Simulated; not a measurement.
```xyz
16
Lattice="0.0000 5.7190 5.7190 5.7212 0.0007 5.7183 5.7212 5.7183 0.0007" Properties=species:S:1:pos:R:3 pbc="T T T"
Ge     0.0018     0.0000     0.0000
Ge     2.8794     2.8398    -0.0190
Ge     2.8794    -0.0190     2.8398
Ge     5.7230     2.8595     2.8595
Ge    -0.0384     2.8595     2.8595
Ge     2.8794     5.7380     2.8792
Ge     2.8794     2.8792     5.7380
Ge     5.6828     5.7190     5.7190
Ge     1.4302     1.4294     1.4294
Ge     4.2913     4.2889     1.4301
Ge     4.2913     1.4301     4.2889
Ge     7.1513     4.2888     4.2888
Ge     1.4302     4.2896     4.2896
Si     4.2896     7.1484     4.2896
Si     4.2896     4.2896     7.1484
Ge     7.1513     7.1491     7.1491
```

The mixing enthalpy is taken against the end members in the diamond type, relaxed in the same cell and mesh.

Values marked by level come from PBE (plane waves to 420 eV, PAW); HSE06 (plane waves to 420 eV, PAW). Geometries and values that name no level are of the first. Scalar-relativistic, without spin–orbit coupling; PBE gaps are too small against experiment. Its k-point mesh 4×4×4, Fermi–Dirac width 0.01 eV. HSE06 ran on meshes of its own (3×3×3); its edges and gaps are taken over the mesh and over extra points off it, mostly where PBE has its edges.

Problem. Give the composition and order of this alloy cell, and its volume, bond lengths, mixing enthalpy and gap.

Solution. A 16-atom cell of (Si,Ge) started in the diamond structure, site fractions Si 0.125, Ge 0.875, short-range order -0.14 in the first shell of the mixed sites (0 is random, a negative value favours unlike neighbours), space group Amm2 at the end, an ordered arrangement that its symmetry holds.
The volume per atom is 23.38 Å³ and the Ge–Ge bonds is 2.486 Å on average, from 2.475 to 2.499 (24). The Ge–Si bonds is 2.449 Å on average, from 2.443 to 2.455 (8). The mixing enthalpy per site of the mixed sublattice is 10 meV and the departure of the mean lattice parameter from Vegard's line is under 0.15 %, inside the noise of the relaxations. The PBE gap over the mesh and listed points off it comes out as closed or nearly so and the HSE06 gap (3×3×3 mesh) comes out as 0.65 eV.
